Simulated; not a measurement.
Ti_Al+V_N in wurtzite AlN (start: the Al site; N 1.91 Å away, along c; 96-site cell, 2×2×2 shifted sampling). Level of theory: PBE, PAW (plane waves to 420 eV). Total energies of the localised charge states, counted from that of charge +2, and their image corrections (point charge with alignment); the host's valence-band maximum lies at 6.942 eV on the cells' energy zero and its gap is 4.03 eV.

```
charge  moment (μB)  E − E(first) (eV)  correction (eV)
------  -----------  -----------------  ---------------
+2              0.0              0.000            0.931
+1              1.0              9.243            0.253
0               2.0             18.616            0.000
−1              1.0             28.722            0.170
```

Problem. Derive the transition levels above the valence-band maximum and say which of them are thermodynamic.

Solution. A level is the Fermi energy at which two charges have equal formation energy: ε(q/q′) = [E(q′) + corr(q′) − E(q) − corr(q)] / (q − q′) − E_VBM.
ε(+2/+1) = [(9.243 + 0.253) − (0.000 + 0.931)] / 1 − 6.942 = 1.62 eV
ε(+1/0) = [(18.616 + 0.000) − (9.243 + 0.253)] / 1 − 6.942 = 2.18 eV
ε(0/−1) = [(28.722 + 0.170) − (18.616 + 0.000)] / 1 − 6.942 = 3.33 eV
Thermodynamic levels at least 0.1 eV inside the gap: (+2/+1) at 1.62 eV; (+1/0) at 2.18 eV; (0/−1) at 3.33 eV. They hold to tenths of an eV in this cell. Charges with a result: +2, +1, 0, −1. Others weren't obtained, and one of them could lie lower, also by skipping a charge. The geometries come from one start. Flagged in the runs: a host whose relaxation on this sampling wasn't shown to rest, a strain field that reaches the edge of the cell.
